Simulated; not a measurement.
The reference is Li2Se in the anti-fluorite structure (space group Fm-3m, No. 225; a = 5.9448 Å). Axes: x, y, z lie along the cube axes.

Calculations: PBEsol (PAW; 420 eV plane waves; scalar-relativistic without spin-orbit coupling).

It is then changed as follows: the cell is scaled by 0.9900 in all directions; the atoms relax in the strained cell.

### Question
Predict the stress tensor and what it implies for the stiffness.

### Answer
Stress of the strained cell less that of the base (GPa, compression positive):
```
   1.12    0.00    0.00
   0.00    1.12    0.00
   0.00    0.00    1.12
```

Then B = −ΔP/(ΔV/V₀) with ΔV/V₀ = -0.0297 gives secant stiffness values (nonlinear terms included at this strain): B ≈ 38 GPa.

No phonon test of stability was made.
